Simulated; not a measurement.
MgO (Fm-3m), PBE, rigid bands: Condition of this run: functional PBE, cell relaxed with it. band gap 4.46 eV, N_c = 5.04e18 cm⁻³ and N_v = 3.08e20 cm⁻³ at 300 K, conductivity masses of 0.347 mₑ (electrons) and 2.37 mₑ (holes). Take k_BT = 0.02585 eV.

### Question
Find the intrinsic carrier density and the intrinsic Fermi level.

### Answer
n_i = √(N_c N_v) exp(−E_g/2k_BT) = 3.94e19 × exp(−86.26) = 1.4e-18 cm⁻³. The level lies (k_BT/2) ln(N_v/N_c) = 53 meV from mid-gap (positive towards the conduction band). Each 0.1 eV added to the gap lowers n_i by a factor of 6.9.

### Question
What thermal injection velocity √(2k_BT/πm) limits a ballistic channel?

### Answer
9.13e6 cm/s for electrons and 3.49e6 cm/s for holes, a ratio of √(m_h/m_e) = 2.61, for dilute carriers.

### Question
A film of it is 5 nm thick. Estimate the confinement energies in an infinite well.

### Answer
ħ²π²/(2m t²) = 0.376 eV·nm²/(m/mₑ × t²) gives 43.3 meV for electrons and 6.35 meV for holes, so the gap would widen to about 4.51 eV. Finite barriers and nonparabolic bands lower this, and with several valleys or bands the heaviest mass along the normal sets the lowest level, not this average.

Rigid, parabolic bands with the computed gap; masses take one relaxation time for all states. Spin-orbit coupling is left out.
